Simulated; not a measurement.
Consider a 64-atom cell of (Si,Sn) built on the diamond structure but collapsed to a disordered, denser network when pre-relaxed with a learned potential (CHGNet), site fractions Si 0.250, Sn 0.750, short-range order 0.00 among the nearest mixed sites of the first mixed sublattice (0 is random, a negative value favours unlike neighbours), space group P1 at the end, its cell sheared by up to 7° against the end member's. Its start:

```xyz
64
Lattice="12.0825 0.3232 0.2215 0.3229 12.2902 0.0047 0.2196 0.0079 12.5623" Properties=species:S:1:pos:R:3 pbc="T T T"
Sn     4.9785    -0.4030     0.1632
Sn    10.9113     2.3069     0.7349
Sn     8.2122    -0.6587     2.8356
Sn    -0.5298    -1.0660     0.1206
Sn     4.7418     3.5578     0.6804
Sn     5.7952     6.0463    -0.9208
Sn     8.4861     9.1903     0.1437
Si     2.1613     1.5259     3.0168
Sn     7.1972     2.0926     3.5593
Sn     8.2929     5.7671     2.5829
Sn     6.8977    -0.5464     6.4718
Sn    10.7048     3.5134     6.3587
Sn     8.3193     0.0128     9.6752
Sn     0.2322     6.7999    -0.5806
Sn     2.5582     9.0749    -0.0189
Sn     0.6011     3.6350     3.0847
Si     3.3967     6.7025     4.0055
Sn     4.9288     8.5711     2.3082
Sn     0.4941     0.6273     6.5817
Si     3.5213     3.4339     6.7220
Si     6.4704     6.4103     7.1173
Si     8.9067     9.2117     6.5616
Si     3.5417     0.4977     9.0394
Sn     8.1372     3.2123     9.8551
Sn     9.3172     6.3164     9.5582
Sn     1.4940     8.5746     3.4986
Si     0.4319     6.5231     7.1648
Sn     3.1506    10.6497     5.9259
Si     0.5226     3.1819     9.4487
Sn     2.6104     6.5125     9.1998
Sn     5.8294     9.3717     9.4182
Sn    -0.9517     9.9440     9.4801
Sn     7.4062     1.7468     0.5157
Sn    11.2808     6.5448     2.5790
Sn    10.1812     1.8288     3.6444
Sn     2.2575     1.2492     0.3823
Sn     5.3216     4.8112     3.5158
Si     6.8793     7.3625     1.0536
Sn    10.8253     9.7001     2.5788
Sn     4.2195     1.9194     4.6923
Sn     8.1407     5.1453     5.5650
Sn    10.7806     7.6536     5.5830
Sn     7.7705     2.3384     6.9479
Si    11.3382     5.0623     8.4113
Sn    11.0887     1.4417    10.2571
Sn     2.7042     5.8208     1.4254
Sn     4.4526    11.5980     3.0724
Sn     1.9780     5.1625     5.5651
Sn     4.7688     7.9616     5.8848
Sn     7.3951     9.1836     4.3805
Si     2.1056     2.1068     8.0448
Sn     5.2144     4.5248     8.4202
Si     7.7619     8.0035     8.2608
Sn    10.5095    11.3287     6.6784
Sn     5.2427     1.9235    10.4421
Sn     9.2126     4.4630    12.4839
Si    10.4337     8.1430    11.0529
Sn     0.9402    11.7338     3.5239
Sn     1.3790     8.9973     7.8238
Si     4.9882    11.1932     7.7267
Sn     1.9516     4.0676    11.4552
Si     4.2583     7.7997    10.7695
Si     7.2224    10.6924    11.1763
Sn     2.1300    11.2980    10.3717
```

Computed with PBE (plane waves to 420 eV, PAW). Scalar-relativistic, without spin–orbit coupling. Its k-point mesh 2×2×2 shifted by 0.5, 0.5, 0.5, Fermi–Dirac width 0.01 eV.

**Question.** Predict this collapsed cell's volume, bond lengths and gap after relaxation with PBE.

**Answer.** 
- volume per atom = 28.74 Å³
- Sn–Sn bonds (within 1.22 times the sum of covalent radii) = 3.105 Å on average, from 2.897 to 3.391 (90); the upper end lies at the cutoff, so the mean and the count depend on it
- Si–Sn bonds (within 1.22 times the sum of covalent radii) = 2.695 Å on average, from 2.592 to 3.013 (51)
- Si–Si bonds (within 1.22 times the sum of covalent radii) = 2.374 Å on average, from 2.349 to 2.397 (8)
- check of the structure type = not passed: over a tenth of the atoms count other neighbours than the ideal type within 1.2 times their shortest bond (scaled by covalent radii), so no mixing enthalpy is given, and the values here are not those of a diamond-structure alloy
- PBE gap over the mesh and listed points off it = closed or nearly so
